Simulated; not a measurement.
Consider the following.

Host crystal: zinc-blende GaAs, with a band gap (PBE, scalar-relativistic without spin-orbit coupling).

End structure of OH on the 1x1 (110) surface of zinc-blende GaAs (cut with top plane As + Ga), one in a 1x1 cell, started at the site 'hollow As-As-Ga-Ga':

```
CELL_PARAMETERS angstrom
      4.06279     0.00000     0.00000
      0.00000     5.74565     0.00000
      0.00000     0.00000    27.50000
ATOMIC_POSITIONS crystal
  As 0.00000 0.76212 0.34384
  Ga 0.50000 0.55290 0.36878
  As 0.50000 0.22684 0.42632
  Ga 0.00000 0.97491 0.42348
  As 0.99935 0.72991 0.49893
  Ga 0.49926 0.47721 0.50099
  As 0.49985 0.22971 0.57424
  Ga 0.99994 0.97806 0.57387
  As 0.99574 0.71939 0.64518
  Ga 0.49537 0.47868 0.65088
  O  0.53400 0.27412 0.70153
  H  0.32683 0.25347 0.71868
```

Model: 12-atom slab, 8.6 Å thick at the start under the adsorbate (thin: gaps and levels are the slab's own), 6x4x1 mesh, Fermi-Dirac 0.01 eV, dipole correction, 4 atoms held, the rest relaxed; no symmetry held; spin-polarised, ending with about 1.0 μB a cell, a value that depends on the mesh; orders that need a larger cell were not tried, no spin-orbit, no U, no dispersion correction. The slab shows no gap over 0.04 eV on its mesh. At the end it is bonded to Ga. In PBE it is, or lies within 0.03 eV of, the lowest of the starts that converged.

A negative adsorption energy means that the adsorbate is more stable on the surface than in its reference.

Q: What is the computed work function of the top face (PBE)?

A: 5.49 eV

Q: What is the computed change of the step from the bottom to the top vacuum level, against the clean slab (PBE)?

A: 0.67 eV

Q: Give the adsorption energy against H2O(g) − ½ H2(g) at the level PBE.

A: 0.46 eV
